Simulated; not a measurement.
An input (Kohn–Sham DFT with the PBE functional, run with PAW and 420 eV plane waves, no spin-orbit coupling, earlier PAW set):

Input:
```yaml
crystal:
  lattice:
    - [3.6111945191, 0, 0]
    - [0, 3.6111945191, 0]
    - [0, 0, 5.1070255938]
  atoms:
    - { symbol: Hf, position: [0, 0, 0] }
    - { symbol: Zr, position: [0.5, 0.5, 0.5] }
    - { symbol: O, position: [0.5, 0, 0.7510317102] }
    - { symbol: O, position: [0, 0.5, 0.2489682898] }
    - { symbol: O, position: [0.5, 0, 0.2489682898] }
    - { symbol: O, position: [0, 0.5, 0.7510317102] }
basis: { ecutwfc: 420, ecutrho_ratio: 4, xc_grid: 2, fft_grid_basis: typed }
kpoints: { mp_grid: { grid: [9, 9, 7] } }
hamiltonian:
  xc: pbe
  dispersion: none
  pseudopotentials: { paw: { folder: ./paw }, kind: paw }
scf: { occupations: { method: fermi_dirac, width: 0.05 }, convergence: { dr2_threshold: 0.0000000006 } }
output: { forces: true, stress: true }
checkpoint: { write: state.ck, write_every: 1000 }
```

Problem. Which symmetry and how many k-points will the program report, and about how many plane waves at Γ?

Solution. Space group P4/mmm (ITA 123) with 16 operations, k-points 60 of 567, and 1281 plane waves at Γ.

Each cell is one ordered arrangement of few atoms, which overstates ordering effects compared with a random alloy. Whether these cells are dynamically stable was not tested. The cell was made from HfO2 by this change: x(Zr) = 0.5, 6 atoms, P4/mmm.
